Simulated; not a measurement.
Take BaF2 in the fluorite structure (space group Fm-3m, No. 225) as the base.

```xyz
3
Lattice="0.0000 3.0687 3.0687 3.0687 0.0000 3.0687 3.0687 3.0687 0.0000" Properties=species:S:1:pos:R:3 pbc="T T T"
Ba     0.0000     0.0000     0.0000
F      1.5344     1.5344     1.5344
F      4.6031     4.6031     4.6031
```

Cartesian axes are those of the cell as printed.

The values are results of PBEsol, PAW, 420 eV (without spin-orbit coupling), not measurements.

It is then changed as follows: compressive biaxial strain of 4.44 % in the plane normal to [110], as in epitaxy on a mismatched substrate; the out-of-plane cell vector and the atoms relax.

Problem. Estimate the effect on the energy relative to the base.

Solution. The energy rises by 26 meV/atom.

Problem. What happens to the in-plane stress?

Solution. The mean in-plane stress (compression positive) is +5.1 GPa.

Problem. Predict the new out-of-plane strain.

Solution. The out-of-plane strain amounts to +4.30 %.

No phonon test of stability was made.
